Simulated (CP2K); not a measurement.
**A short convergence ladder for Br (Cm, 4 atoms in the cell)**

```xyz
4
Lattice="4.0054 0.0000 0.0000 -1.5150 3.7078 0.0000 0.0000 0.0000 8.6938" Properties=species:S:1:pos:R:3 pbc="T T T"
Br     2.1442     3.1924     7.7788
Br     1.5914     2.3693     3.3819
Br     0.8990     1.3385     5.3119
Br     0.3462     0.5154     0.9650
```

Base method: PBE, GPW, DZVP-MOLOPT-SR-GTH basis, GTH-PBE potentials (GTH_POTENTIALS) run with CP2K.

Base settings: CUTOFF = 400 Ry; REL_CUTOFF = 60 Ry; SMEAR/METHOD = FERMI_DIRAC; ELECTRONIC_TEMPERATURE = 232.09 K; KPOINTS/SCHEME = MONKHORST-PACK 3 3 1; XC_FUNCTIONAL = PBE; Br/BASIS_SET = DZVP-MOLOPT-SR-GTH-q7; Br/POTENTIAL = GTH-PBE-q7; METHOD = GPW; EPS_DEFAULT = 1e-10.

**The setting basis**

Level of the last row: DFT PBE, GAPW, pob-DZVP-rev2 basis, all electrons, non-relativistic. The other rows use GPW with GTH pseudopotentials.

Moved along: ADDED_MOS, Br/BASIS_SET, METHOD, Br/POTENTIAL.

The second cell is the first with its lattice scaled by 0.98.

The mesh stays at the base's, so no row is converged in the mesh.

The sets are ordered by size and need not be nested. The last one is the largest because it also describes the core electrons. For the valence it is only a double-zeta set, so it is no converged reference for the rows above, and differences from it mix the basis with the change of method and potential.

Only quantities that move along the ladder and can be compared are tabulated; the gap is left out on so coarse a mesh.

| basis (functions) | energy of the compressed cell less the first (meV/atom) | pressure (GPa) | largest difference of a force vector from the last step's (eV/Å) |
|---|---|---|---|
| SZV-MOLOPT-SR-GTH-q7 (16) | 151.94 | 10.82 | 2.732 |
| DZVP-MOLOPT-SR-GTH-q7 (52) | 61.57 | 3.89 | 0.560 |
| TZVP-MOLOPT-PBE-GTH-q7 (68) | 48.91 | 2.88 | 0.980 |
| TZVP-MOLOPT-SR-GTH-q7 (68) | 49.92 | 2.98 | 0.960 |
| TZV2P-MOLOPT-SR-GTH-q7 (88) | 49.30 | 2.93 | 0.927 |
| pob-DZVP-rev2 (128) | 60.72 | 3.82 | 0.000 |

Coarsest basis (functions) that holds the pressure within 0.5 GPa: not settled: the last two steps still differ by 0.89 GPa, over half the tolerance, so the ladder does not show it.

Coarsest basis (functions) that holds the forces within 0.02 eV/Å: not settled: the last two steps still differ by 0.93 eV/Å, over half the tolerance, so the ladder does not show it.

Coarsest basis (functions) that holds the energy of the compressed cell less the first within 2 meV/atom: not settled: the last two steps still differ by 11 meV/atom, over half the tolerance, so the ladder does not show it.

On the base run: the starting cell has typed, rounded lattice constants, without a prior relaxation at this level. Its lattice was rescaled by up to half a per cent. One atom was moved a little off its site on purpose. Values carry the incompleteness of an atom-centred basis. In the base run, forces exceed 1 eV/Å and push the two atoms of each Br₂ molecule apart. These squeezed bonds add to the pressure of about 4 GPa, so it does not show how far the cell is from its equilibrium volume. No dispersion correction is used, though the molecules are held together by dispersion. The mesh is very coarse (it stands for a supercell whose shortest vector is 9 Å): a converged loop gives no converged values here.

Left out of this page: 1 run of the series failed or unconverged.
